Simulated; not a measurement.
# A computed series for Ge: pressure series

Base system: Ge in the diamond structure (space group Fd-3m, No. 227; a = 5.7001 Å).

Cell and atoms are relaxed at each pressure.

Level of theory: PBE-D3(BJ) (PAW; 420 eV plane waves; spin-orbit coupling left out).

Notes on the quantities. enthalpy: H = E + PV relative to the base's energy.

```csv
variant,volume per atom,enthalpy
base,23.15 Å³,–
P = −2 GPa,23.96 Å³,-0.29 eV/atom
P = −1 GPa,23.53 Å³,-0.15 eV/atom
P = 0.3 GPa,23.04 Å³,+0.04 eV/atom
P = 0.7 GPa,22.90 Å³,+0.10 eV/atom
P = 1.5 GPa,22.63 Å³,+0.21 eV/atom
P = 3 GPa,22.17 Å³,+0.42 eV/atom
P = 5 GPa,21.65 Å³,+0.70 eV/atom
P = 7.5 GPa,21.08 Å³,+1.03 eV/atom
P = 10 GPa,20.58 Å³,+1.36 eV/atom
```

Relaxations keep the symmetry of their start, so a distortion to a lower symmetry or another phase is not found. The base started in C2/m and relaxed to Fd-3m at this level.
